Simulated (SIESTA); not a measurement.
**Several settings converged on the (001) slab of Zn (cut from a parent of space group no. 194; 4 atoms in the cell)**

```
Zn
1.0
    2.67330     0.00000     0.00000
   -1.33665     2.31515     0.00000
    0.00000     0.00000    21.46212
Zn
4
Direct
  0.66667   0.33333   0.44205
  0.33333   0.66667   0.32616
  0.66667   0.33333   0.67384
  0.33333   0.66667   0.55795
```

Base method: GGA PBE, numerical atomic orbitals DZP, PseudoDojo PBE standard norm-conserving potentials (rewritten from UPF to PSML) (SIESTA 5.4.2).

Base settings: XC.functional = GGA; XC.authors = PBE; potentials = PseudoDojo PBE standard; PAO.BasisSize = DZP; PAO.EnergyShift = 0.01 Ry; MeshCutoff = 350 Ry; kgrid.MonkhorstPack = 7 7 1; OccupationFunction = MP; OccupationMPOrder = 0; ElectronicTemperature = 1160.45 K.

**The vacuum**

The mesh stays at the base's, so the ladder's end is converged at best in this setting alone.

Only quantities that move along the ladder and can be compared are tabulated; forces are left out, as grid noise moves with the cell.

| vacuum between outermost atoms (Å) | free energy less the last step's (meV/atom) |
|---|---|
| 3.0 | -95.28 |
| 4.0 | -48.85 |
| 5.0 | -2.97 |
| 6.0 | 0.13 |
| 7.0 | 0.18 |
| 8.0 | 0.04 |
| 10.0 | -0.06 |
| 12.0 | 0.20 |
| 14.0 | 0.05 |
| 17.0 | 0.04 |
| 20.0 | 0.04 |
| 25.0 | 0.06 |
| 30.0 | 0.00 |

Smallest vacuum between outermost atoms (Å) that holds the free energy within 0.5 meV/atom of the last step, with all finer ones: 6.0; the step before is off by 3.0 meV/atom.

**The cutoff of the real-space grid**

The k-point mesh stays at the base's, so the ladder's end is converged at best in this setting alone.

Only quantities that move along the ladder and can be compared are tabulated.

```tsv
MeshCutoff	free energy less the last step's (meV/atom)	largest difference of a force vector from the last step's (eV/Å)
175 Ry (194 Ry used)	-25.66	0.004
210 Ry (221 Ry used)	-8.79	0.004
245 Ry (280 Ry used)	-7.65	0.005
298 Ry (346 Ry used)	-2.30	0.002
350 Ry (375 Ry used)	-2.11	0.015
420 Ry (437 Ry used)	-1.89	0.018
525 Ry (528 Ry used)	-0.93	0.007
700 Ry (778 Ry used)	0.00	0.000
```

Coarsest MeshCutoff that holds the forces within 0.01 eV/Å: not settled: the last two steps still differ by 0.007 eV/Å, over half the tolerance, so the ladder does not show it.

State of the free energy at the end of the ladder: still drifting one way, by 1.9 meV/atom over the last two steps, so the last step is no safe reference.

Two neighbours can agree and both be off: 298 Ry and 350 Ry differ by 0.19 meV/atom in the free energy, yet lie 2.3 and 2.1 meV/atom from the last step.

On the base run: the starting cell has typed, rounded lattice constants, without a prior relaxation at this level. The slab is cut from that crystal, and its faces are unrelaxed. Its lattice was rescaled by up to half a per cent. Values carry the incompleteness of an atom-centred basis. In the base run, forces exceed 1 eV/Å. Without a gap this mesh is coarse (it stands for a supercell whose shortest in-plane vector is 19 Å).
